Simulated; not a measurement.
A structure of AgGa(Se,S)2 alloy cell AgGaSSe (chalcopyrite start) off equilibrium:

```xyz
16
Lattice="5.9151 0.0000 0.0000 0.0000 5.9151 0.0000 0.0000 0.0000 10.9508" Properties=species:S:1:pos:R:3 pbc="T T T"
Ag     0.0000     0.0000    -0.1669
Ag     2.9575     2.9575     5.6423
Ag     0.0000     2.9575     2.7377
Ag     2.9575     0.0000     8.2131
Ga     0.0000     0.0000     5.6747
Ga     2.9575     2.9575    -0.1993
Ga     2.9575     0.0000     2.7377
Ga     0.0000     2.9575     8.2131
S      1.2646     1.4800     6.9205
Se     4.2724     4.4416     1.2835
S      4.4375     1.6929     9.5057
Se     1.4840     4.6002     4.1919
Se     1.6426     1.4735     1.2835
S      4.6504     4.4351     6.9205
Se     4.4310     1.3149     4.1919
S      1.4775     4.2222     9.5057
```

Method: PBE (plane waves to 420 eV, PAW). Scalar-relativistic, without spin–orbit coupling. Its k-point mesh 4×4×2, Fermi–Dirac width 0.01 eV.

Q: What forces act on the atoms (eV/Å, in the order given), and what is the pressure?

A: 
| atom | Fx | Fy | Fz |
|---|---|---|---|
| Ag1 | 0.000 | 0.000 | -0.009 |
| Ag2 | 0.000 | 0.000 | 0.009 |
| Ag3 | 0.000 | 0.000 | 0.000 |
| Ag4 | 0.000 | 0.000 | 0.000 |
| Ga5 | 0.000 | 0.000 | -0.444 |
| Ga6 | 0.000 | 0.000 | 0.444 |
| Ga7 | 0.000 | 0.000 | 0.000 |
| Ga8 | 0.000 | 0.000 | 0.000 |
| S9 | -0.037 | 0.088 | 0.144 |
| Se10 | -0.039 | -0.116 | -0.058 |
| S11 | 0.088 | 0.037 | -0.144 |
| Se12 | -0.116 | 0.039 | 0.058 |
| Se13 | 0.039 | 0.116 | -0.058 |
| S14 | 0.037 | -0.088 | 0.144 |
| Se15 | 0.116 | -0.039 | 0.058 |
| S16 | -0.088 | -0.037 | -0.144 |

Pressure: -0.16 GPa.
